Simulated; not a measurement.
The reference is ZnS in the wurtzite structure (space group P6_3mc, No. 186; a = 3.806 Å, c = 6.245 Å).

The other end (x = 1) is CdS in the wurtzite structure (space group P6_3mc, No. 186): 25.40 Å³/atom, gap 1.63 eV.

Calculations: r2SCAN, no SOC.

For the base:

The band gap comes out as 2.78 eV.

Perturbation: a fraction x = 0.833 of the Zn sites is given to Cd, ordered in a cell of 12 atoms (starting symmetry Cm) and fully relaxed.

Tabulated Pauling electronegativity and covalent radius: Zn 1.65, 1.22 Å; Cd 1.69, 1.44 Å.

Starting cell:

```
ZnCd5S6
1.0
   -4.09705     0.00000     0.00000
    2.04853    -3.54815    -6.72211
    0.00000    -7.09630     6.72211
Cd Zn S
5 1 6
Direct
  0.11120   0.22239   0.22214
  0.44453   0.88906   0.88880
  0.77786   0.55572   0.55547
  0.72231   0.44461   0.94436
  0.05564   0.11128   0.61103
  0.38897   0.77795   0.27769
  0.23596   0.47192   0.09737
  0.56929   0.13859   0.76404
  0.90263   0.80525   0.43071
  0.84707   0.69414   0.81960
  0.18040   0.36081   0.48626
  0.51374   0.02748   0.15293
```

### Question
How does this affect the band gap and mean first-shell distances?

### Answer
The band gap decreases by 1.07 eV, from 2.78 eV to 1.71 eV; the mean first-shell distances amounts to Zn–S 2.380 Å (end compound: three bonds of 2.333 Å and one of 2.337 Å), Cd–S 2.538 Å (end compound: three bonds of 2.544 Å and one of 2.550 Å).

These are small ordered cells, not random alloys; other orderings at the same x differ. No phonon test of stability was made.
